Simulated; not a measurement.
Defect migration in Li2S (Fm-3m): Li vacancy, charge state -1. The step: a nearby Li atom hops onto the vacant site; the atom moves 2.47 Å along (0.00, 0.00, -0.43) of the unit cell; the moving atom starts with neighbours 4 Li at 2.86, Li at 3.04; 2 S at 2.42, 2 S at 2.58 Å and ends with 4 Li at 2.86, Li at 3.04; 2 S at 2.42, 2 S at 2.58 Å. DFT values are from the program (plane-wave PAW, 420 eV unless said) in a cell of 96 host sites, spin-restricted, static, with no finite-size correction. The charge state is imposed; whether it is stable for some Fermi level was not computed. Forms of the defect that were not tried may lie lower. For the PBE band: the saddle point's order was not checked, and it lies on a symmetry element of the cell, where a band can be held.

```json
[
 {"Level": "CHGNet universal potential (has no charge state), its own band", "Forward barrier (eV)": "0.26", "Cost of the band or of the saddle's single point": "-"},
 {"Level": "PBE, the Γ point alone, band relaxed", "Forward barrier (eV)": "0.30", "Cost of the band or of the saddle's single point": "about 6 core-minutes (a rough figure)"},
 {"Level": "PBE, a 2×2×2 k-point mesh shifted by half a step, same geometries", "Forward barrier (eV)": "0.30", "Cost of the band or of the saddle's single point": "around 2.7 core-minutes (rough)"}
]
```

The program is an electronic-structure code.
